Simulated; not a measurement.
Reference: LaCuSeO (P4/nmm), PBEsol, rigid bands (plane waves, PAW, scalar-relativistic); axes and stresses refer to this cell.

```xyz
8
Lattice="4.0161 0.0000 0.0000 0.0000 4.0161 0.0000 0.0000 0.0000 8.6383" Properties=species:S:1:pos:R:3 pbc="T T T"
La     0.0000     2.0081     7.4054
La     2.0081     0.0000     1.2329
Cu     2.0081     2.0081     4.3191
Cu     0.0000     0.0000     4.3191
Se     0.0000     2.0081     2.8632
Se     2.0081     0.0000     5.7751
O      2.0081     2.0081     0.0000
O      0.0000     0.0000     0.0000
```

- electron mass along z: 6.4 mₑ
- hole mass along z: 2.2 mₑ
- hole mass along x: 0.52 mₑ

Change: spin-orbit coupling switched on. What happens to electron mass along z, hole mass along z, hole mass along x?

electron mass along z moves little, to 6.3 mₑ; hole mass along z moves little, to 2.2 mₑ; hole mass along x grows to 0.56 mₑ.

Masses are for dilute carriers at 300 K, harmonic means over directions unless an axis is named. Spin-orbit coupling is left out unless it is named.

Formula and space group known from diffraction (Crystallography Open Database), not checked to be the room-temperature form: LaCuSeO (P4/nmm).
